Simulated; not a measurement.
Carrier doping in PbTiO3

Take PbTiO₃ (space group P4mm, No. 99; a = 3.839 Å, c = 4.781 Å) as the base. This is the cell relaxed in PBE, which strongly overestimates the tetragonal distortion of the real crystal; the gaps and displacements below belong to this stretched cell.

Carriers are added at fixed cell with a uniform background; the Fermi–Dirac width is that of 300 K.

All numbers come from PBE, no SOC.

Notes on the quantities. Fermi level from band edge: Fermi level relative to the doped band's edge (positive inside the band; to 0.05 eV).

| variant | largest internal atomic displacement | gap between the host's bands | Fermi level from band edge | gap character |
|---|---|---|---|---|
| undoped | – | 1.97 eV | – | indirect, X → Z |
| electrons 3.0×10^21 cm⁻³ | 0.014 Å | 2.25 eV | +0.35 eV | indirect, X → Z |
| electrons 7.0×10^21 cm⁻³ | 0.033 Å | 2.47 eV | +0.55 eV | indirect, X → Z |
| electrons 1.0×10^22 cm⁻³ | 0.049 Å | 2.41 eV | +0.80 eV | indirect, X → Z |
| electrons 2.0×10^22 cm⁻³ | ? | ? | ? | ? |
| holes 3.0×10^21 cm⁻³ | below 0.01 Å | 1.97 eV | +0.50 eV | indirect, X → Z |
| holes 7.0×10^21 cm⁻³ | 0.016 Å | 1.97 eV | +0.70 eV | indirect, X → Z |
| holes 1.0×10^22 cm⁻³ | 0.025 Å | 1.92 eV | +0.85 eV | indirect, X → Z |
| holes 2.0×10^22 cm⁻³ | 0.104 Å | 1.70 eV | +1.15 eV | indirect, X → Z |

Task: Some entries are withheld; estimate them.

Result: 
- electrons 2.0×10^22 cm⁻³, largest internal atomic displacement: 0.190 Å
- electrons 2.0×10^22 cm⁻³, gap between the host's bands: 2.08 eV
- electrons 2.0×10^22 cm⁻³, Fermi level from band edge: +1.10 eV
- electrons 2.0×10^22 cm⁻³, gap character: indirect, M → X

Carriers are added with a uniform compensating background; total energy and stress of such cells depend on the potential's zero and are not compared; many-body gap narrowing is missing at this level. With Pb present, leaving out spin-orbit coupling can change the band edges. Whether these cells are dynamically stable was not tested. All final runs are without spin polarisation.
